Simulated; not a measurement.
What biaxial strain +2.28 %, plane normal [001], relaxed out of plane does to MgS

Take MgS in the rock salt structure (space group Fm-3m, No. 225; a = 5.2297 Å) as the base. Axes: x, y, z lie along the cube axes.

One thing is altered: tensile biaxial strain of 2.28 % in the plane normal to [001], as in epitaxy on a mismatched substrate; the out-of-plane cell vector and the atoms relax.

Calculations: Kohn–Sham DFT with the PBE functional, run with PAW and 420 eV plane waves, no SOC. Settings: 11×11×11 k-points, 0.05 eV Fermi–Dirac smearing.

```tsv
quantity	base	changed	shift
volume per atom	17.88 Å³	18.46 Å³	+0.58 Å³
space group	Fm-3m (No. 225)	I4/mmm (No. 139)	–
shortest interatomic distance	2.615 Å	2.581 Å	-0.034 Å
energy relative to the base (free energy F)	0 meV/atom	+8.2 meV/atom	+8.2 meV/atom
pressure (mean of the normal stresses, compression positive)	0.00 GPa	-2.03 GPa	-2.03 GPa
band gap	2.76 eV	2.54 eV	-0.22 eV
gap character	–	indirect, Γ → M	–
smallest direct gap	3.60 eV	3.31 eV	-0.29 eV
electron mass	0.52 mₑ along k, 0.29 mₑ across (at X)	0.48 mₑ along k, 0.31 mₑ across (at X)	–
valence-band top at Γ (three highest levels, from the VBM)	0.00, 0.00, 0.00 eV	0.00, 0.00, -0.17 eV	–
out-of-plane strain	–	-1.30 %	–
ratio −ε⊥/ε∥	–	0.57	–
```

Effective masses come from finite differences of ±0.01 Å⁻¹. Along k means along the line from Γ to the band edge. Stability against distortions was not tested. k-point labels follow each cell's own Brillouin zone.
